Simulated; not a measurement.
```
CELL_PARAMETERS angstrom
      3.96422     0.00000     0.00000
      0.00000     3.96422     0.00000
      0.00000     0.00000    18.22537
ATOMIC_POSITIONS crystal
  Sn 0.50000 0.00000 0.56232
  Sn 0.00000 0.50000 0.43768
  O  0.00000 0.00000 0.50000
  O  0.50000 0.50000 0.50000
```

Level of theory: PBE, rigid bands (plane waves, PAW, scalar-relativistic). System: a single SnO layer with vacuum along z. Condition of this run: biaxial strain +3 % in the plane, already contained in the cell above. Geometry: cell and atoms relaxed with PBE, then loaded as said.

**Question.** Predict the electron conductivity mass (n e² τ/σ) at 300 K, by direction if it differs.

**Answer.** 0.46 mₑ, the same along x and y; the sheet doesn't conduct along z.

**Question.** Predict the hole conductivity mass (n e² τ/σ) at 300 K, by direction if it differs.

**Answer.** 7.8 mₑ, the same along x and y; the sheet doesn't conduct along z.

**Question.** And the band gap?

**Answer.** 2.60 eV at this level; semilocal functionals usually fall short of the measured gap.

Rigid bands, one relaxation time for all states, no polarons. Spin-orbit coupling is left out; it can change the hole mass and the gap.
